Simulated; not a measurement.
Electronic density of states of amorphous Ga24O38Zr, density 5.02 g/cm³, on a 2×2×2 Γ-centred mesh with a Gaussian width of 0.1 eV; energies count from the Fermi level, whose place inside the gap is arbitrary. Cell and mesh are small, so fine structure isn't converged. All values below come from PBE, scalar-relativistic without spin-orbit coupling (plane waves to 420 eV, PAW). Sampling: a 2×2×2 Γ-centred mesh; Fermi-Dirac width 0.02 eV; no spin polarisation. At PBE the levels at the filled edge of the gap are localised (band-tail or defect states), and the nearest spread-out levels lie 2.0 eV apart at the zone centre.

Preparation: random packing, a CHGNet melt and quench, and a DFT relaxation. O atoms were pushed apart under 1.9 Å during the dynamics, to hinder bonds among them. The hot cell started wider than the set density and was brought back towards it in steps. It is the lowest in DFT energy of 2 quenches. It is a model cell: composition and starting density were chosen by hand, and all elements were melted together. No dispersion term was used. Its density started from a set value of 5.02 and ended at 5.02 g/cm³. Cooling (nominally 330 K/ps over its main leg) ran many orders faster than in experiment, which tends to leave more defects and strain. Values belong to this one cell and scatter from quench to quench. The volume was held where the preparation left it and the shape relaxed, at a PBE pressure of 0.7 GPa. Stress components on the final sampling reach 0.9 GPa.

```tsv
E - EF (eV)	states/(eV atom)
-12.00	0.00
-11.90	0.00
-11.80	0.00
-11.70	0.00
-11.60	0.00
-11.50	0.00
-11.40	0.00
-11.30	0.00
-11.20	0.00
-11.10	0.00
-11.00	0.00
-10.90	0.00
-10.80	0.00
-10.70	0.00
-10.60	0.00
-10.50	0.00
-10.40	0.00
-10.30	0.00
-10.20	0.00
-10.10	0.00
-10.00	0.00
-9.90	0.00
-9.80	0.00
-9.70	0.00
-9.60	0.00
-9.50	0.00
-9.40	0.00
-9.30	0.00
-9.20	0.00
-9.10	0.00
-9.00	0.00
-8.90	0.00
-8.80	0.00
-8.70	0.00
-8.60	0.00
-8.50	0.00
-8.40	0.00
-8.30	0.00
-8.20	0.00
-8.10	0.00
-8.00	0.02
-7.90	0.11
-7.80	0.20
-7.70	0.21
-7.60	0.25
-7.50	0.33
-7.40	0.35
-7.30	0.32
-7.20	0.33
-7.10	0.33
-7.00	0.35
-6.90	0.35
-6.80	0.34
-6.70	0.29
-6.60	0.30
-6.50	0.28
-6.40	0.23
-6.30	0.26
-6.20	0.27
-6.10	0.28
-6.00	0.29
-5.90	0.26
-5.80	0.28
-5.70	0.24
-5.60	0.30
-5.50	0.36
-5.40	0.42
-5.30	0.45
-5.20	0.43
-5.10	0.45
-5.00	0.46
-4.90	0.46
-4.80	0.48
-4.70	0.52
-4.60	0.51
-4.50	0.48
-4.40	0.52
-4.30	0.51
-4.20	0.51
-4.10	0.51
-4.00	0.51
-3.90	0.57
-3.80	0.62
-3.70	0.62
-3.60	0.61
-3.50	0.61
-3.40	0.66
-3.30	0.69
-3.20	0.65
-3.10	0.65
-3.00	0.66
-2.90	0.72
-2.80	0.72
-2.70	0.70
-2.60	0.76
-2.50	0.79
-2.40	0.79
-2.30	0.82
-2.20	0.84
-2.10	0.82
-2.00	0.78
-1.90	0.77
-1.80	0.81
-1.70	0.94
-1.60	0.91
-1.50	0.84
-1.40	0.86
-1.30	0.82
-1.20	0.61
-1.10	0.45
-1.00	0.34
-0.90	0.24
-0.80	0.16
-0.70	0.04
-0.60	0.00
-0.50	0.00
-0.40	0.00
-0.30	0.00
-0.20	0.00
-0.10	0.00
0.00	0.00
0.10	0.00
0.20	0.00
0.30	0.00
0.40	0.00
0.50	0.00
0.60	0.00
0.70	0.01
0.80	0.02
0.90	0.01
1.00	0.00
1.10	0.00
1.20	0.00
1.30	0.00
1.40	0.00
1.50	0.00
1.60	0.01
1.70	0.03
1.80	0.05
1.90	0.05
2.00	0.04
2.10	0.04
2.20	0.05
2.30	0.07
2.40	0.07
2.50	0.05
2.60	0.08
2.70	0.09
2.80	0.07
2.90	0.06
3.00	0.08
3.10	0.08
3.20	0.07
3.30	0.12
3.40	0.15
3.50	0.15
3.60	0.20
3.70	0.24
3.80	0.24
3.90	0.25
4.00	0.21
4.10	0.23
4.20	0.25
4.30	0.24
4.40	0.30
4.50	0.30
4.60	0.24
4.70	0.22
4.80	0.30
4.90	0.35
5.00	0.31
5.10	0.28
5.20	0.28
5.30	0.28
5.40	0.34
5.50	0.35
5.60	0.38
5.70	0.39
5.80	0.37
5.90	0.28
6.00	0.27
6.10	0.32
6.20	0.30
6.30	0.29
6.40	0.28
6.50	0.27
6.60	0.32
6.70	0.35
6.80	0.32
6.90	0.32
7.00	0.32
7.10	0.33
7.20	0.33
7.30	0.35
7.40	0.38
```

The level gap on this mesh is 1.61 eV; the broadening fills part of it in the curve. The small separate peak near 0.8 eV is the bottom of the conduction band, sampled at the zone centre alone. It isn't a defect level: the band rises steeply from there, and the empty stretch above the peak comes from the coarse mesh.
